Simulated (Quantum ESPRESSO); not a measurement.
## Short convergence ladders for MnO (R3m, 4 atoms in the cell)

```yaml
crystal:
  lattice:
    - [1.56193, -0.90178, 5.10124]
    - [0.00000, 1.80356, 5.10124]
    - [-1.56193, -0.90178, 5.10124]
  atoms:
    - { symbol: Mn, position: [0.00327, 0.00327, 0.00327], spin: 5.0 }
    - { symbol: Mn, position: [0.50000, 0.50000, 0.50000], spin: -5.0 }
    - { symbol: O, position: [0.25000, 0.25000, 0.25000] }
    - { symbol: O, position: [0.75000, 0.75000, 0.75000] }
```
(The spins are starting values, not results.)

Base method: PBE+U, SSSP 1.1.2 efficiency (PBE) pseudopotentials (plane waves; Quantum ESPRESSO 7.5).

Base settings: ecutwfc = 55 Ry; ecutrho = 440 Ry; occupations = smearing; smearing = fd; degauss = 0.000734986 Ry; nspin = 2; potentials = {Mn1: mn_pbe_v1.5.uspp.F.UPF, Mn2: mn_pbe_v1.5.uspp.F.UPF, O: O.pbe-n-kjpaw_psl.0.1.UPF}; K_POINTS = automatic 3 3 3 0 0 0; HUBBARD = atomic; U Mn1-3d 3.9; U Mn2-3d 3.9 eV; conv_thr = 1e-09 Ry.

The count of work is k-points × plane waves × bands × iterations; it is no time. Core times come from one kind of shared machine, to one figure; runs under 30 s give none.

**The cutoff for other potential files**

Level: DFT, PBE+U, plane waves, GBRV 1.5 ultrasoft (PBE) pseudopotentials.

In this ladder: pseudopotentials = {Mn1: mn_pbe_v1.5.uspp.F.UPF, Mn2: mn_pbe_v1.5.uspp.F.UPF, O: o_pbe_v1.2.uspp.F.UPF}. Moved along: ecutrho.

The second cell is the first with its lattice scaled by 0.98.

The mesh stays at the base's, so the ladder's end is converged at best in this setting alone.

Only quantities that move along the ladder and can be compared are tabulated; the gap is left out on so coarse a mesh.

| ecutwfc | free energy less the last step's (meV/atom) | energy of the compressed cell less the first (meV/atom) | pressure (GPa) | largest difference of a force vector from the last step's (eV/Å) | count of work / last | core time / last (rough) |
|---|---|---|---|---|---|---|
| 22 Ry | 5075.20 | 258.28 | -354.95 | 0.030 | 0.11 | – |
| 28 Ry | 574.83 | 67.57 | -49.84 | 0.021 | 0.16 | – |
| 35 Ry | 29.10 | 76.77 | 9.13 | 0.002 | 0.23 | – |
| 50 Ry | 9.17 | 75.86 | 12.74 | 0.000 | 0.38 | 0.3 |
| 75 Ry | 1.80 | 75.96 | 12.90 | 0.002 | 0.70 | 0.5 |
| 100 Ry | 0.00 | 75.85 | 13.07 | 0.000 | 1.0 | 1 |

Coarsest ecutwfc that holds the energy of the compressed cell less the first within 1 meV/atom of the last step, with all finer ones: 35 Ry, at 0.23 of the last step's count of work; the step before is off by 8.3 meV/atom.

Coarsest ecutwfc that holds the forces within 0.02 eV/Å of the last step, with all finer ones: 35 Ry, at 0.23 of the last step's count of work; the step before is off by 0.021 eV/Å.

Coarsest ecutwfc that holds the free energy within 5 meV/atom of the last step, with all finer ones: 75 Ry; the step before is off by 9.2 meV/atom.

At the lowest cutoff the pressure lies 368 GPa under the last step's, the usual sign of Pulay stress in an incomplete plane-wave basis.

**The density cutoff**

The second cell is the first with its lattice scaled by 0.98.

The mesh stays at the base's, so the ladder's end is converged at best in this setting alone.

Only quantities that move along the ladder and can be compared are tabulated; the gap is left out on so coarse a mesh.

| ecutrho | free energy less the last step's (meV/atom) | energy of the compressed cell less the first (meV/atom) | pressure (GPa) | largest difference of a force vector from the last step's (eV/Å) | core time / last (rough) |
|---|---|---|---|---|---|
| 110 Ry | -27.58 | 77.46 | 13.38 | 0.051 | – |
| 165 Ry | 1.95 | 74.84 | 12.75 | 0.004 | – |
| 220 Ry | 0.61 | 74.92 | 12.83 | 0.001 | 0.3 |
| 330 Ry | 0.10 | 74.86 | 12.88 | 0.000 | 0.4 |
| 440 Ry | -0.54 | 74.92 | 12.79 | 0.001 | 0.5 |
| 550 Ry | 0.30 | 74.74 | 12.61 | 0.005 | 0.6 |
| 880 Ry | 0.00 | 74.83 | 12.65 | 0.000 | 1 |

Coarsest ecutrho that holds the free energy within 1 meV/atom of the last step, with all finer ones: 220 Ry, at about 0.3 of the last step's time; the step before is off by 2.0 meV/atom.

Coarsest ecutrho that holds the forces within 0.02 eV/Å of the last step, with all finer ones: 165 Ry; the step before is off by 0.051 eV/Å.

Coarsest ecutrho that holds the energy of the compressed cell less the first within 0.2 meV/atom of the last step, with all finer ones: 165 Ry; the step before is off by 2.6 meV/atom.

The energy difference between the two cells stays within 1 meV/atom of the last step's from 165 Ry on, the total only from 220 Ry on: much of the error is common to both cells and cancels.

On the base run: the starting cell has typed, rounded lattice constants, without a prior relaxation at this level. Its lattice was rescaled by up to half a per cent. One atom was moved a little off its site on purpose. The magnetic order is the one reached from the typed start; others were not searched systematically. With U or open f shells several self-consistent states can exist. In the base run, with a pressure of about 13 GPa the cell is away from its equilibrium volume at this level.
